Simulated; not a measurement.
**A computed series for ZrSi2: element substitutions**

Consider ZrSi2 (space group Cmcm, No. 63; a = 3.675 Å, b = 14.567 Å, c = 3.656 Å).

Each row replaces one element on all its sites; cell and atoms are relaxed.

Levels (PAW): PBEsol (420 eV, no SOC); r2SCAN (500 eV, no SOC).

Pressures by level, all at the geometries relaxed with PBEsol:

```tsv
case	PBEsol	r2SCAN
base	0.0 GPa	3.1 GPa
Zr → Mo	0.0 GPa	1.3 GPa
Si → Ag	0.0 GPa	3.9 GPa
Si → C	0.0 GPa	7.0 GPa
```

Single points use the geometry relaxed with PBEsol. Their cutoffs differ, which shifts pressures a little. Whether these cells are dynamically stable was not tested. As relaxed here, MoSi2, ZrAg2 and ZrC2 are hypothetical phases, not in the database extracts checked. The final runs are not spin-polarised. MoSi2 and ZrAg2 changed shape or symmetry markedly on relaxing and may have left the parent's structure type. ZrAg2 has a high density of states at the Fermi level and may be magnetic at this level.
